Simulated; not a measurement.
# ZnF2, pressure series

Take ZnF2 in the rutile structure (space group P4_2/mnm, No. 136; a = 4.717 Å, c = 3.129 Å) as the base.

Cell and atoms are relaxed at each pressure.

Level of theory: plane-wave PAW DFT at the PBEsol level (unnamed code 420 eV), spin-orbit coupling left out.

Notes on the quantities. enthalpy: H = E + PV relative to the base's energy.

```tsv
variant	enthalpy	volume per atom
base	–	11.60 Å³
pressure −2 GPa	-0.15 eV/atom	11.83 Å³
pressure −1 GPa	-0.07 eV/atom	11.71 Å³
pressure 0.9 GPa	+0.06 eV/atom	11.51 Å³
pressure 2.1 GPa	+0.15 eV/atom	11.39 Å³
pressure 4.5 GPa	+0.32 eV/atom	11.18 Å³
pressure 9 GPa	+0.63 eV/atom	10.83 Å³
pressure 15 GPa	+1.03 eV/atom	10.44 Å³
pressure 22.5 GPa	+1.51 eV/atom	10.04 Å³
pressure 30 GPa	+1.97 eV/atom	9.71 Å³
```

Load acts through the strain it causes; cell and atoms are relaxed under it. Whether these cells are dynamically stable was not tested. Competing high-pressure phases were not computed.
